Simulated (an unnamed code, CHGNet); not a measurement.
# Lattice parameter a of Ni₃Ge (Pm-3m, No. 221, 4 atoms in the cell; start mp-21008) at several levels of theory

No measured value is used here.

```csv
level (code),value (Å)
CHGNet 0.3.0,3.568
LDA (unnamed code),3.489
PBE (unnamed code),3.578
PBE-D3(BJ) (unnamed code),3.536
r²SCAN (unnamed code),3.534
```

The crystal itself was run without spin with LDA, PBE, PBE-D3(BJ), r²SCAN; a magnetic state was not tried in these runs. CHGNet 0.3.0, LDA, PBE, PBE-D3(BJ), r²SCAN: the relaxation could not lower the start's symmetry, so the cell can be a saddle point above a distorted one. Cutoffs differ between the levels. The unnamed code's density-functional and Hartree–Fock values are scalar-relativistic unless marked +SOC, with PAW data made under PBE.

Machine-learned potentials (CHGNet 0.3.0) are trained on DFT data: a solid inside that data is no test of them.

A start named mp-… is a Materials Project structure, which need not be a measured phase.

The unnamed code is a program for electronic structure.
